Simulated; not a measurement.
For B2O3 (P3₁21, No. 152), PBE-D4 (PAW) gives:

| Property | Value |
|---|---|
| lattice constant a | 4.364 Å |
| lattice parameter c | 8.437 Å |

**Question.** What does r²SCAN (PAW) give for the same quantities?

**Answer.** 
- lattice constant a: 4.344 Å (falls by 0.5 %)
- lattice parameter c: 8.393 Å (decreases by 0.5 %)

Changes are worked out from the printed values.

Unless a cell is named, each level is at its own relaxed cell (PBE-D4 9.28, r²SCAN 9.14 Å³/atom).

The program's density-functional and Hartree–Fock values are scalar-relativistic unless marked +SOC, with PAW data made under PBE.
